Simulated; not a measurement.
```
CELL_PARAMETERS angstrom
      8.15530     0.00000     0.00000
      0.00000     8.15530     0.00000
      0.00000     0.00000    31.55736
ATOMIC_POSITIONS crystal
  Si 0.99938 0.00318 0.00052
  Si 0.99938 0.49682 0.00052
  Si 0.50056 0.99934 0.99982
  Si 0.50056 0.50066 0.99982
  Si 0.25047 0.00058 0.04142
  Si 0.25047 0.49942 0.04142
  Si 0.74946 0.99988 0.04172
  Si 0.74946 0.50012 0.04172
  Si 0.25067 0.25000 0.08304
  Si 0.24998 0.75000 0.08279
  Si 0.74929 0.25000 0.08309
  Si 0.74998 0.75000 0.08313
  Si 0.00003 0.25000 0.12431
  Si 0.00023 0.75000 0.12438
  Si 0.49993 0.25000 0.12464
  Si 0.49973 0.75000 0.12442
  Si 0.00008 0.00003 0.16580
  Si 0.00008 0.49997 0.16580
  Si 0.49990 0.99983 0.16592
  Si 0.49990 0.50017 0.16592
  Si 0.24991 0.99997 0.20729
  Si 0.24991 0.50003 0.20729
  Si 0.75007 0.99993 0.20726
  Si 0.75007 0.50007 0.20726
  Si 0.24998 0.25000 0.24867
  Si 0.24994 0.75000 0.24870
  Si 0.75002 0.25000 0.24866
  Si 0.75006 0.75000 0.24870
  Si 0.00006 0.25000 0.29007
  Si 0.00002 0.75000 0.29011
  Si 0.49994 0.25000 0.29007
  Si 0.49998 0.75000 0.29011
  Si 0.00009 0.00003 0.33148
  Si 0.00009 0.49997 0.33148
  Si 0.49993 0.00007 0.33151
  Si 0.49993 0.49993 0.33151
  Si 0.24992 0.99997 0.37297
  Si 0.24992 0.50003 0.37297
  Si 0.75010 0.00017 0.37285
  Si 0.75010 0.49983 0.37285
  Si 0.24977 0.25000 0.41438
  Si 0.24997 0.75000 0.41445
  Si 0.75027 0.25000 0.41434
  Si 0.75007 0.75000 0.41412
  Si 0.00002 0.25000 0.45597
  Si 0.99933 0.75000 0.45572
  Si 0.50002 0.25000 0.45563
  Si 0.50072 0.75000 0.45567
  Si 0.99953 0.99942 0.49735
  Si 0.99953 0.50058 0.49735
  Si 0.50054 0.00012 0.49705
  Si 0.50054 0.49988 0.49705
  Si 0.25062 0.99682 0.53823
  Si 0.25062 0.50318 0.53823
  Si 0.74944 0.00066 0.53893
  Si 0.74944 0.49934 0.53893
  Ge 0.24980 0.25000 0.58094
  Si 0.25375 0.75000 0.58014
  Si 0.75016 0.25000 0.58096
  Si 0.74630 0.75000 0.57985
  Si 0.99624 0.25000 0.62364
  Ge 0.99914 0.75000 0.62248
  Si 0.50371 0.25000 0.62321
  Si 0.50086 0.75000 0.62240
  Si 0.99884 0.00253 0.66541
  Si 0.99884 0.49747 0.66541
  Si 0.50119 0.99966 0.66429
  Si 0.50119 0.50034 0.66429
  Si 0.25117 0.99747 0.70570
  Si 0.25117 0.50253 0.70570
  Si 0.74883 0.00061 0.70673
  Si 0.74883 0.49939 0.70673
  Ge 0.25063 0.25000 0.74867
  Si 0.25378 0.75000 0.74754
  Si 0.74941 0.25000 0.74872
  Si 0.74624 0.75000 0.74761
  Si 0.99622 0.25000 0.79120
  Ge 0.99937 0.75000 0.79007
  Si 0.50376 0.25000 0.79113
  Si 0.50059 0.75000 0.79003
  Si 0.99883 0.00253 0.83305
  Si 0.99883 0.49747 0.83305
  Si 0.50117 0.99939 0.83202
  Si 0.50117 0.50061 0.83202
  Si 0.25116 0.99747 0.87334
  Si 0.25116 0.50253 0.87334
  Si 0.74880 0.00034 0.87446
  Si 0.74880 0.49966 0.87446
  Ge 0.25086 0.25000 0.91628
  Si 0.25376 0.75000 0.91511
  Si 0.74914 0.25000 0.91636
  Si 0.74629 0.75000 0.91554
  Si 0.99625 0.25000 0.95861
  Ge 0.00021 0.75000 0.95782
  Si 0.50370 0.25000 0.95891
  Si 0.49984 0.75000 0.95779
```

The numbers are results of PBE (plane waves to 420 eV, PAW), not measurements. Scalar-relativistic, without spin–orbit coupling; PBE gaps are too small against experiment. Its k-point mesh 3×3×1, Fermi–Dirac width 0.01 eV.

**Question.** This cell holds two materials in layers. Name them, and give its gap.

**Answer.** A (001) superlattice of 6 double layers of Si and 6 of Si0.875Ge0.125 (both in the diamond type), in-plane lattice that of Ge; the cell holds Si90Ge6 (the alloy is one fixed pattern in a 16-atom cell, repeated, and so ordered).
- strain of bulk Si held on this lattice, in plane and along the normal = +5.42 %, then -4.19 %
- PBE gap of the superlattice over the mesh and listed points off it = under 0.05 eV, a closing that PBE's small gaps can cause
